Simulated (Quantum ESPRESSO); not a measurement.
Converging the plane-wave cutoff: TiC (I4mm, 2 atoms in the cell)

```
CELL_PARAMETERS angstrom
      0.00000     2.15850     2.15850
      2.15850     0.00000     2.15850
      2.15850     2.15850     0.00000
ATOMIC_POSITIONS crystal
  Ti 0.01158 0.01158 0.98842
  C  0.50000 0.50000 0.50000
```

Computed with PBE, GBRV 1.5 ultrasoft (PBE) pseudopotentials (plane waves; Quantum ESPRESSO).

Base settings: ecutwfc = 50 Ry; ecutrho = 400 Ry; occupations = smearing; smearing = fd; degauss = 0.0073499 Ry; potentials = {Ti: ti_pbe_v1.4.uspp.F.UPF, C: c_pbe_v1.2.uspp.F.UPF}; K_POINTS = automatic 5 5 5 0 0 0; conv_thr = 1e-11 Ry.

Moved along: ecutrho.

The second cell is the first with its lattice scaled by 0.98.

The mesh stays at the base's, so the ladder's end is converged at best in this setting alone.

Only quantities that move along the ladder and can be compared are tabulated.

The count of work is k-points × plane waves × bands × iterations; it is no time. 

The starting cell has typed, rounded lattice constants, without a prior relaxation at this level. Its lattice was rescaled by up to half a per cent. One atom was moved a little off its site on purpose. Spin polarisation is off. In the base run, with a pressure of about 3 GPa the cell is away from its equilibrium volume at this level. Without a gap this mesh is coarse (it stands for a supercell whose shortest vector is 15 Å).

Steps (ecutwfc): 17.5 Ry; 20 Ry; 22 Ry; 25 Ry; 28 Ry; 30 Ry; 35 Ry; 40 Ry; 45 Ry; 50 Ry; 55 Ry; 60 Ry; 68 Ry; 75 Ry; 88 Ry; 100 Ry; 120 Ry.

Question: What is the coarsest ecutwfc that holds the pressure within 0.2 GPa of the last step, with all finer ones?

Answer: 35 Ry, at 0.15 of the last step's count of work; the step before is off by 0.72 GPa.

Question: What is the coarsest ecutwfc that holds the forces within 0.005 eV/Å of the last step, with all finer ones?

Answer: 28 Ry, at 0.10 of the last step's count of work; the step before is off by 0.011 eV/Å.

Question: What is the coarsest ecutwfc that holds the free energy within 2 meV/atom?

Answer: Not settled: the last two steps still differ by 1.1 meV/atom, over half the tolerance, so the ladder does not show it.

```csv
ecutwfc,free energy less the last step's (meV/atom),energy of the compressed cell less the first (meV/atom),pressure (GPa),largest difference of a force vector from the last step's (eV/Å),count of work / last
17.5 Ry,2074.48,-107.61,-148.63,0.234,0.039
20 Ry,765.18,64.07,-61.98,0.076,0.065
22 Ry,297.91,68.39,-25.59,0.001,0.091
25 Ry,75.87,45.33,-4.48,0.011,0.092
28 Ry,26.63,44.57,1.33,0.004,0.10
30 Ry,17.61,44.00,2.48,0.002,0.12
35 Ry,11.39,43.68,3.16,0.001,0.15
40 Ry,8.79,43.55,3.15,0.000,0.19
45 Ry,7.04,43.53,3.21,0.000,0.20
50 Ry,6.32,43.50,3.27,0.000,0.27
55 Ry,6.18,43.47,3.30,0.000,0.30
60 Ry,5.97,43.46,3.25,0.000,0.33
68 Ry,4.85,43.42,3.15,0.000,0.38
75 Ry,3.28,43.39,3.10,0.000,0.47
88 Ry,1.34,43.37,3.22,0.000,0.91
100 Ry,1.06,43.36,3.25,0.000,0.76
120 Ry,0.00,43.32,3.20,0.000,1.0
```

Two neighbours can agree and both be off: 45 Ry and 50 Ry differ by 0.72 meV/atom in the free energy, yet lie about 6.3 meV/atom from the last step.

At the lowest cutoff the pressure lies 152 GPa under the last step's, the usual sign of Pulay stress in an incomplete plane-wave basis.
